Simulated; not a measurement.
## Zinc-blende KF (model structure): formation enthalpy by level of theory

No measured value is used here.

| level (code) | value (eV/atom) |
|---|---|
| LDA | -2.769 |
| PBE | -2.627 |
| PBEsol | -2.617 |
| PBE-D3(BJ) | -2.682 |
| rVV10 | -2.731 |
| r²SCAN | -2.796 |
| PBE0 | -2.715 |

The references are bcc K and F₂ gas, with static-lattice energies at 0 K. A second code gives formation enthalpies about 0.08 eV per F atom lower (more negative), so the absolute values are less sure than their digits suggest. PBE0: the K reference is a metal, where exact exchange is sensitive to the k mesh and can open a false gap. Values are at the level's own equilibrium cell; PBE0 at the r²SCAN cell. The program's density-functional and Hartree–Fock values are scalar-relativistic unless marked +SOC, with PAW data made under PBE.

A model structure was made by putting elements into a prototype or built by hand; it is no filed structure, need not be a known phase, and can be a saddle point held by its symmetry.

The program is a quantum-chemistry and plane-wave code.
